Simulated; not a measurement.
We consider ZrO₂ (Pca2₁, No. 29), described by HSE06 (PAW).

Numerical settings: plane-wave cutoff 460 eV, 4×4×4 k mesh, Fermi–Dirac smearing 0.01 eV, scalar-relativistic PAW data made under PBE.

Cell (measured lattice):

```
ZrO2
1.0
    5.26000     0.00000     0.00000
    0.00000     5.06800     0.00000
    0.00000     0.00000     5.07700
Zr O
4 8
Direct
  0.97000   0.73300   0.75000
  0.03000   0.26700   0.25000
  0.47000   0.26700   0.75000
  0.53000   0.73300   0.25000
  0.63900   0.93200   0.89400
  0.36100   0.06800   0.39400
  0.13900   0.06800   0.89400
  0.86100   0.93200   0.39400
  0.77100   0.46300   0.00000
  0.22900   0.53700   0.50000
  0.27100   0.53700   0.00000
  0.72900   0.46300   0.50000
```

### Question
Estimate the band gap, smallest direct gap on the k points sampled and direct gap at Γ that the calculation returns.

### Answer

- band gap: 5.49 eV
- smallest direct gap on the k points sampled: 5.65 eV
- direct gap at Γ: 6.09 eV

Note: cell and atoms aren't relaxed at this level (largest force component 0.24 eV/Å).

Spin–orbit coupling is not included.

The computed numbers hold no vibrational or temperature effects.
